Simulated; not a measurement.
Start from Mg₂Sn (space group Fm-3m, No. 225; a = 6.747 Å; relaxed with 0.1 eV smearing). Axes: x, y, z lie along the cube axes.

Structures relaxed with PBEsol, PAW, 420 eV (no spin-orbit coupling).

Base:

Simulated powder pattern, Cu Kα1, λ = 1.54056 Å (kinematic, ideal powder, no thermal factors, no anomalous dispersion; the 10 strongest lines at most, above 2 %, up to 2θ = 90°):

```csv
2θ (°),I/Imax (%),hkl
22.81,100,(111)
26.40,16,(200)
37.68,83,(220)
44.50,50,(311)
54.34,14,(400)
59.69,21,(331)
68.01,28,(422)
72.77,15,(333)
80.45,8.5,(440)
84.97,15,(531)
```

After one change:

Simulated powder pattern, Cu Kα1, λ = 1.54056 Å (kinematic, ideal powder, no thermal factors, no anomalous dispersion; the 10 strongest lines at most, above 2 %, up to 2θ = 90°):

| 2θ (°) | I/Imax (%) |
|---|---|
| 22.58 | 100 |
| 25.74 | 11 |
| 36.73 | 29 |
| 37.58 | 55 |
| 43.54 | 35 |
| 45.02 | 16 |
| 52.91 | 9.9 |
| 59.44 | 14 |
| 66.70 | 19 |
| 68.37 | 8.9 |

### Question
Which change produced these results?
(A) biaxial strain +2.50 %, plane normal [001], relaxed out of plane
(B) biaxial strain −2.50 %, plane normal [001], relaxed out of plane
(C) biaxial strain −0.50 %, plane normal [001], relaxed out of plane
(D) biaxial strain +1.00 %, plane normal [001], relaxed out of plane

### Answer
A, biaxial strain +2.50 %, plane normal [001], relaxed out of plane. Its volume per atom is 26.40 Å³ against 25.60 Å³, and its space group is I4/mmm (No. 139).

No phonon test of stability was made.
